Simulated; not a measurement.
TlBiS2, response to strain

Base system: TlBiS$_{2}$ (space group R-3m, No. 166; a = 4.157 Å, c = 22.334 Å (hexagonal axes)).

Strains are applied to the cell and any free atomic positions relax.

The values are results of PBE, no spin-orbit coupling, not measurements.

Notes on the quantities. energy relative to the base: free energy F.

| isotropic strain (%) | energy relative to the base (meV/atom) |
|---|---|
| -3 | 32.1 |
| -2.4 | ? |
| -1.8 | 11.1 |
| -1.2 | 4.8 |
| -0.6 | 1.2 |
| 0 | 0.0 |

Problem. Fit ΔE = Aε² + Bε³ (ε in %) to the rows shown and predict the withheld row.

Solution. Least squares on the printed values gives A = 3.21 and B = -0.12 meV/atom (largest residual 0.0 meV/atom); this predicts 20.1 meV/atom, and the run gives 20.1 meV/atom, in agreement.

Whether these cells are dynamically stable was not tested.
